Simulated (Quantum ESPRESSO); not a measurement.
Output of a Quantum ESPRESSO run (abridged):

```
     G-vector sticks info
     --------------------
     sticks:   dense  smooth     PW     G-vecs:    dense   smooth      PW
     Sum        3829    3829   1105               152907   152907   23415

     bravais-lattice index     =            7
     lattice parameter (alat)  =      11.8746  a.u.
     unit-cell volume          =    1581.8290 (a.u.)^3
     number of atoms/cell      =           16
     number of atomic types    =            2
     number of electrons       =       224.00
     number of Kohn-Sham states=          134
     kinetic-energy cutoff     =      80.0000  Ry
     charge density cutoff     =     320.0000  Ry
     scf convergence threshold =      1.0E-10
     mixing beta               =       0.7000
     number of iterations used =            8  plain     mixing
     Exchange-correlation= PBESOL
                           (   1   4  10   8   0   0   0)

     crystal axes: (cart. coord. in units of alat)
               a(1) = (   0.500000  -0.500000   0.944711 )
               a(2) = (   0.500000   0.500000   0.944711 )
               a(3) = (  -0.500000  -0.500000   0.944711 )

     reciprocal axes: (cart. coord. in units 2 pi/alat)
               b(1) = (  1.000000 -1.000000  0.000000 )
               b(2) = (  0.000000  1.000000  0.529262 )
               b(3) = ( -1.000000  0.000000  0.529262 )

     ./Ge.upf
     Pseudo is Norm-conserving + core correction, Zval = 14.0
     Using radial grid of 1560 points,  6 beta functions with:

     ./W.upf
     Pseudo is Norm-conserving + core correction, Zval = 14.0
     Using radial grid of 1396 points,  8 beta functions with:

     atomic species   valence    mass     pseudopotential
     Ge               14.00    72.63000     Ge( 1.00)
     W                14.00   183.84000     W ( 1.00)

     16 Sym. Ops., with inversion, found ( 8 have fractional translation)

   Cartesian axes

     site n.     atom                  positions (alat units)
   [... lines left out ...]
                       cart. coord. in units 2pi/alat
        k(    1) = (   0.0000000   0.0000000   0.0000000), wk =   0.0312500
        k(    2) = (  -0.2500000   0.0000000   0.1323155), wk =   0.2500000
        k(    3) = (   0.5000000   0.0000000  -0.2646311), wk =   0.1250000
        k(    4) = (  -0.2500000   0.2500000   0.2646311), wk =   0.2500000
        k(    5) = (   0.5000000   0.2500000  -0.1323155), wk =   0.5000000
        k(    6) = (   0.2500000   0.2500000   0.0000000), wk =   0.1250000
        k(    7) = (   0.5000000  -0.5000000  -0.5292621), wk =   0.0625000
        k(    8) = (   0.0000000   0.0000000   0.2646311), wk =   0.0625000
        k(    9) = (   0.7500000   0.0000000  -0.1323155), wk =   0.2500000
        k(   10) = (   0.5000000   0.0000000   0.0000000), wk =   0.1250000
        k(   11) = (   0.7500000  -0.7500000  -0.5292621), wk =   0.1250000
        k(   12) = (   0.5000000  -0.5000000  -0.2646311), wk =   0.0625000
        k(   13) = (   0.0000000   0.0000000  -0.5292621), wk =   0.0312500

     Dense  grid:   152907 G-vectors     FFT dimensions: (  80,  80,  80)

     Initial potential from superposition of free atoms

     starting charge     223.9908, renormalised to     224.0000
     Self-consistent Calculation

     iteration #  1     ecut=    80.00 Ry     beta= 0.70
     Davidson diagonalization with overlap
     ethr =  1.00E-02,  avg # of iterations =  2.2

     Threshold (ethr) on eigenvalues was too large:
     Diagonalizing with lowered threshold

     Davidson diagonalization with overlap
     ethr =  1.84E-04,  avg # of iterations =  6.8

     total energy              =   -2586.52849999 Ry
     estimated scf accuracy    <       0.48525256 Ry

     iteration #  2     ecut=    80.00 Ry     beta= 0.70
     Davidson diagonalization with overlap
     ethr =  2.17E-04,  avg # of iterations =  5.7

     total energy              =   -2586.19703809 Ry
     estimated scf accuracy    <       2.65439401 Ry

     iteration #  3     ecut=    80.00 Ry     beta= 0.70
     Davidson diagonalization with overlap
     ethr =  2.17E-04,  avg # of iterations =  6.0

     total energy              =   -2586.61956033 Ry
     estimated scf accuracy    <       0.70628989 Ry

   [... 8 blocks of this kind left out ...]

     iteration # 12     ecut=    80.00 Ry     beta= 0.70
     Davidson diagonalization with overlap
     ethr =  6.94E-13,  avg # of iterations =  5.6

     total energy              =   -2586.69162283 Ry
     estimated scf accuracy    <          8.1E-10 Ry

     iteration # 13     ecut=    80.00 Ry     beta= 0.70
     Davidson diagonalization with overlap
     ethr =  3.63E-13,  avg # of iterations =  2.1
     End of self-consistent calculation

          k = 0.0000 0.0000 0.0000 ( 19019 PWs)   bands (ev):

   -52.6587 -52.6289 -52.6288 -52.6288 -52.6046 -52.5930 -52.5847 -52.5847
   -52.2009 -52.2004 -17.2798 -17.2433 -17.1510 -17.1510 -17.1360 -17.0873
   -17.0869 -17.0869 -16.9526 -16.8897 -16.8822 -16.8822 -16.8806 -16.8412
   -16.8008 -16.7903 -16.7903 -16.7037 -16.6550 -16.6550 -16.6493 -16.6350
   -16.5504 -16.5504 -16.5361 -16.5361 -16.4499 -16.4499 -16.4178 -16.3837
    -3.4410  -3.4268  -3.3453  -3.3424  -3.3365  -3.3365  -3.3019  -3.2991
    -3.2926  -3.2926  -3.2925  -3.2872  -3.2872  -3.2859  -3.2695  -3.2660
    -3.2639  -3.2634  -3.2584  -3.2456  -3.2409  -3.2409  -3.2352  -3.2352
    -3.2286  -3.2286  -3.2220  -3.2207  -3.1723  -3.1723   8.0726  10.1148
    10.9267  11.4634  12.4558  12.4558  14.2109  14.6781  14.8239  14.8779
    14.8779  16.0968  16.5228  16.5228  16.9235  17.0480  17.0480  17.2046
    17.2046  17.3064  17.3516  17.5714  17.8306  18.0148  18.2452  18.2452
    18.7295  18.8710  19.0467  19.0959  19.0959  19.1762  19.6243  19.9507
    20.0168  20.0168  20.0270  20.2438  21.4206  21.4206  21.6078  21.9997
    21.9997  22.0935  22.1599  22.1599  22.2486  22.6069  22.7116  22.7116
    22.7511  22.9761  23.0033  23.1799  23.2844  23.4067  23.9451  23.9451
    24.0005  24.3225  24.3225  25.4273  25.5043  25.5043

          k =-0.2500 0.0000 0.1323 ( 19105 PWs)   bands (ev):

   -52.6554 -52.6354 -52.6289 -52.6289 -52.5995 -52.5918 -52.5865 -52.5860
   -52.2008 -52.2005 -17.2629 -17.2390 -17.1789 -17.1761 -17.1072 -17.0795
   -17.0722 -17.0465 -16.9796 -16.9223 -16.9041 -16.8983 -16.8874 -16.8520
   -16.7807 -16.7789 -16.7343 -16.7258 -16.6931 -16.6739 -16.6277 -16.5895
   -16.5691 -16.5512 -16.5259 -16.5186 -16.4680 -16.4568 -16.4116 -16.3949
    -3.4374  -3.4283  -3.3454  -3.3433  -3.3425  -3.3423  -3.3016  -3.2993
    -3.2941  -3.2938  -3.2916  -3.2873  -3.2855  -3.2846  -3.2659  -3.2654
    -3.2634  -3.2571  -3.2526  -3.2485  -3.2401  -3.2395  -3.2352  -3.2350
    -3.2338  -3.2271  -3.2231  -3.2222  -3.1728  -3.1723   8.4201  10.0183
   [... lines left out ...]
     the Fermi energy is    21.7597 ev
!    total energy              =   -2586.69162283 Ry
   [... lines left out ...]
     atom    4 type  1   force =     0.00091579    0.00091579    0.00000000
     atom    5 type  1   force =     0.00000000    0.00000000   -0.00000000
     atom    6 type  1   force =    -0.00000000    0.00000000    0.00000000
     atom    7 type  2   force =     0.00407343   -0.00407343   -0.00902276
     atom    8 type  2   force =    -0.00407343    0.00407343    0.00902276
     atom    9 type  2   force =     0.00407343    0.00407343   -0.00902276
     atom   10 type  2   force =    -0.00407343   -0.00407343    0.00902276
     atom   11 type  2   force =    -0.00407343    0.00407343   -0.00902276
     atom   12 type  2   force =     0.00407343   -0.00407343    0.00902276
     atom   13 type  2   force =    -0.00407343   -0.00407343   -0.00902276
     atom   14 type  2   force =     0.00407343    0.00407343    0.00902276
     atom   15 type  2   force =     0.00000000    0.00000000   -0.00000000
     atom   16 type  2   force =     0.00000000   -0.00000000   -0.00000000

     Total force =     0.030389     Total SCF correction =     0.000009

          total   stress  (Ry/bohr**3)                   (kbar)     P=       94.41
   0.00061679   0.00000000   0.00000000           90.73        0.00        0.00
   0.00000000   0.00061679  -0.00000000            0.00       90.73       -0.00
   0.00000000  -0.00000000   0.00069172            0.00       -0.00      101.76

   JOB DONE.
```

**Question.** Write an input that gives this output.

**Answer.** Other spellings and defaults could give the same log, and not every line can be read from it. The input that was run (DFT, PBEsol, plane waves, PseudoDojo standard norm-conserving (PBESOL) pseudopotentials):

```fortran
&control
 calculation = 'scf',
 prefix = 'pwscf',
 outdir = './tmp/',
 pseudo_dir = './',
 tprnfor = .true.,
 tstress = .true.,
/
&system
 ibrav = 7,
 celldm(1) = 11.874630786,
 celldm(3) = 1.88942299735,
 nat = 16,
 ntyp = 2,
 ecutwfc = 80,
 occupations = 'smearing',
 smearing = 'fermi-dirac',
 degauss = 0.0073499,
/
&electrons
 conv_thr = 1.0d-10,
 mixing_beta = 0.7,
/
ATOMIC_SPECIES
Ge    72.6300  Ge.upf
W    183.8400  W.upf
ATOMIC_POSITIONS angstrom
Ge   -0.863643273    4.005535273    0.000000000
Ge   -2.278248727   -0.863643273    5.936363000
Ge   -0.863643273    2.278248727    5.936363000
Ge   -2.278248727    0.863643273    0.000000000
Ge    0.000000000    0.000000000    2.968181500
Ge    0.000000000    0.000000000    8.904544500
W    -4.166462981    1.024570981    1.891681434
W     1.024570981    2.117321019    4.044681566
W    -1.024570981    2.117321019    1.891681434
W    -2.117321019    1.024570981    4.044681566
W     1.024570981    2.117321019    7.828044434
W    -4.166462981    1.024570981   -1.891681434
W    -2.117321019    1.024570981    7.828044434
W    -1.024570981    2.117321019   -1.891681434
W     0.000000000    0.000000000    0.000000000
W     0.000000000    0.000000000    5.936363000
K_POINTS automatic
4 4 4  0 0 0
```

The starting cell comes from a database of computed structures (which also holds hypothetical and non-ambient phases and stackings), without a prior relaxation at this level. Its lattice was rescaled by a random factor within 2.5 % of one. Spin polarisation is off. With a pressure of about 9 GPa the cell is away from its equilibrium volume at this level.
